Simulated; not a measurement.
SiF4 (I-43m, No. 217, 5 atoms in the cell) was calculated with revPBE (PAW).

Settings: plane-wave cutoff 520 eV, 10×10×10 k mesh, Fermi–Dirac smearing 0.01 eV, scalar-relativistic PAW data made under PBE.

The cell is scaled about its equilibrium volume:

```json
[
 {"V (Å³/atom)": "25.490", "P (GPa)": "0.04", "direct gap at Γ (eV)": "8.129", "smallest gap on the k mesh (eV)": "8.004"},
 {"V (Å³/atom)": "26.021", "P (GPa)": "0.04", "direct gap at Γ (eV)": "8.123", "smallest gap on the k mesh (eV)": "8.007"},
 {"V (Å³/atom)": "26.553", "P (GPa)": "0.01", "direct gap at Γ (eV)": "8.116", "smallest gap on the k mesh (eV)": "8.009"},
 {"V (Å³/atom)": "27.084", "P (GPa)": "0.00", "direct gap at Γ (eV)": "8.112", "smallest gap on the k mesh (eV)": "8.011"},
 {"V (Å³/atom)": "27.615", "P (GPa)": "-0.02", "direct gap at Γ (eV)": "8.107", "smallest gap on the k mesh (eV)": "8.013"}
]
```

The fundamental gap (8.01 eV at the equilibrium volume, with added k points) lies elsewhere than Γ–Γ.

Note: the relaxation could not lower the start's symmetry, so the cell can be a saddle point above a distorted one.
